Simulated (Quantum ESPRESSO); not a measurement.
Quantum ESPRESSO run on Lu (P1, 4 atoms in the cell): self-consistent single point.

Method of the run: PBE, PSlibrary PAW (PBE) pseudopotentials (plane waves; Quantum ESPRESSO).

```xyz
4
Lattice="3.4926 0.0000 0.0000 -1.7463 3.0247 0.0000 0.0000 0.0000 11.2376" Properties=species:S:1:pos:R:3 pbc="T T T"
Lu    -0.1778     0.0246    -0.0630
Lu     0.0683     0.0431     5.7088
Lu    -0.0024     1.9905     2.8006
Lu     1.8582     0.9665     8.4100
```

Reference input (self-consistent single point, DFT, PBE, plane waves, PSlibrary PAW (PBE) pseudopotentials): ecutwfc = 50 Ry; ecutrho = 400 Ry; occupations = smearing; smearing = methfessel-paxton; degauss = 0.0099958 Ry; potentials = {Lu: Lu.pbe-spdn-kjpaw_psl.1.0.0.UPF}; K_POINTS = automatic 6 6 2 0 0 0; conv_thr = 1e-10 Ry; mixing_beta = 0.7. This run's input differs from it in these lines:

```diff
@@ -20,3 +20,3 @@
 &electrons
-   conv_thr = 1.0d-10
+   conv_thr = 7.3e-05
    mixing_beta = 0.7
```

Output (repeated stretches shortened):

```
     Self-consistent Calculation

     iteration #  1     ecut=    50.00 Ry     beta= 0.70

     Threshold (ethr) on eigenvalues was too large:
     Diagonalizing with lowered threshold

     total energy              =   -2669.56319714 Ry
     estimated scf accuracy    <       0.22841904 Ry

     iteration #  2     ecut=    50.00 Ry     beta= 0.70

     total energy              =   -2668.63601178 Ry
     estimated scf accuracy    <      25.65260210 Ry

     iteration #  3     ecut=    50.00 Ry     beta= 0.70

     total energy              =   -2669.68625073 Ry
     estimated scf accuracy    <       0.20992424 Ry

   [... 4 blocks of this kind left out ...]

     iteration #  8     ecut=    50.00 Ry     beta= 0.70

     total energy              =   -2669.72150570 Ry
     estimated scf accuracy    <       0.00034258 Ry

     iteration #  9     ecut=    50.00 Ry     beta= 0.70
     End of self-consistent calculation

     the Fermi energy is    10.0331 ev

!    total energy              =   -2669.72150294 Ry
     estimated scf accuracy    <       0.00002199 Ry
     smearing contrib. (-TS)   =      -0.00095324 Ry
     internal energy E=F+TS    =   -2669.72054971 Ry

     convergence has been achieved in   9 iterations

     Forces acting on atoms (cartesian axes, Ry/au):

     atom    1 type  1   force =     0.01143182   -0.00375774    0.00979024
     atom    2 type  1   force =     0.00064330   -0.00370325   -0.01681937
     atom    3 type  1   force =    -0.00301255    0.00216351    0.00411777
     atom    4 type  1   force =    -0.00906257    0.00529747    0.00291135

     Total force =     0.026212     Total SCF correction =     0.008754
     SCF correction compared to forces is large: reduce conv_thr to get better values

          total   stress  (Ry/bohr**3)                   (kbar)     P=       -6.35
  -0.00004462  -0.00000331   0.00000874           -6.56       -0.49        1.29
  -0.00000331  -0.00004235  -0.00000353           -0.49       -6.23       -0.52
   0.00000874  -0.00000353  -0.00004245            1.29       -0.52       -6.25

   JOB DONE.
```

The run converged in 9 iterations. Against the reference run the free energy stays essentially unchanged (within 1 meV/atom), the pressure hardly changes (-0.64 to -0.63 GPa) and the largest force goes from 0.400 to 0.443 eV/Å. The full log also holds: “SCF correction compared to forces is large: reduce conv_thr to get better values”.

The starting cell was generated: these elements placed on a structure prototype, without a prior relaxation; it need not be a known phase or ordering of this composition. Its atoms were displaced at random from the sites of space group no. 194.

Cost on one core of a shared machine: roughly 70 s.
